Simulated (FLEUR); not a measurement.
# How far to go with the basis cutoff: La (Fm-3m, 1 atom in the cell)

```
La
1.0
    0.00000     2.66932     2.66932
    2.66932     0.00000     2.66932
    2.66932     2.66932     0.00000
La
1
Direct
  0.00000   0.00000   0.00000
```

Level of theory: FLEUR with LDA (Vosko-Wilk-Nusair), all-electron FLAPW (FLEUR), scalar-relativistic valence.

Base settings: Kmax = 3.8 1/bohr; GmaxXC = 11.4 1/bohr; xcFunctional = vwn; jspins = 1; l_soc = F; mode = hist; fermiSmearingEnergy = 0.00367493 Htr; mesh (inpgen div1-3) = 4 4 4; inpgen gamma flag = true; Gmax = 11.4 1/bohr.

Moved along: Gmax, GmaxXC.

The second cell is the first with its lattice scaled by 0.98.

The mesh stays at the base's, so the ladder's end is converged at best in this setting alone.

Only quantities that move along the ladder and can be compared are tabulated.

The starting cell comes from a database of computed structures (which also holds hypothetical and non-ambient phases and stackings), without a prior relaxation at this level. Its lattice was rescaled by up to half a per cent. Values depend on the basis (sphere radii, cutoffs, local orbitals), which need not be converged.

```csv
Kmax,free energy less the last step's (meV/atom),energy of the compressed cell less the first (meV/atom)
2.25 1/bohr,975.00,-88.34
2.4 1/bohr,535.40,-95.61
2.55 1/bohr,310.40,-28.47
2.69 1/bohr,194.75,-34.68
2.82 1/bohr,98.44,-32.17
2.94 1/bohr,48.60,-30.60
3.18 1/bohr,16.98,-39.37
3.4 1/bohr,6.37,-38.07
3.6 1/bohr,3.04,-38.45
3.8 1/bohr,1.52,-38.94
3.99 1/bohr,0.77,-38.85
4.16 1/bohr,0.48,-38.98
4.42 1/bohr,0.25,-39.02
4.65 1/bohr,0.12,-39.07
5.03 1/bohr,0.00,-39.12
```

Coarsest Kmax that holds the energy of the compressed cell less the first within 2 meV/atom of the last step, with all finer ones: 3.18 1/bohr; the step before is off by 8.5 meV/atom.

Coarsest Kmax that holds the free energy within 5 meV/atom of the last step, with all finer ones: 3.6 1/bohr; the step before is off by 6.4 meV/atom.

The energy difference between the two cells stays within 1 meV/atom of the last step's from 3.6 1/bohr on, the total only from 3.99 1/bohr on: much of the error is common to both cells and cancels.
